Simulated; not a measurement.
LaF3 (P6₃/mmc, No. 194, 8 atoms in the cell; start mp-8354; a measured phase of this formula has another space group) was calculated with r²SCAN+rVV10 (plane waves, PAW).

Numerical settings: plane-wave cutoff 500 eV, 12×12×6 k mesh (along the axes of the cell as run), Fermi–Dirac smearing 0.05 eV, scalar-relativistic PAW data made under PBE.

Cell (relaxed at this level):

```
CELL_PARAMETERS angstrom
      4.14276     0.00000     0.00000
     -2.07138     3.58774     0.00000
      0.00000     0.00000     7.31272
ATOMIC_POSITIONS crystal
  La 0.66667 0.33333 0.75000
  La 0.33333 0.66667 0.25000
  F  0.33333 0.66667 0.91965
  F  0.66667 0.33333 0.08035
  F  0.66667 0.33333 0.41965
  F  0.33333 0.66667 0.58035
  F  0.00000 0.00000 0.25000
  F  0.00000 0.00000 0.75000
```

### Question
Estimate the band gap that the calculation returns.

### Answer

- band gap: 6.84 eV (on the SCF k mesh)

Note: the relaxation could not lower the start's symmetry, so the cell can be a saddle point above a distorted one.

Spin–orbit coupling is not included.

Cost on a shared machine: about 2.4 core-minutes (a rough figure).

A start named mp-… is a Materials Project structure, which need not be a measured phase.

The program is a first-principles code.
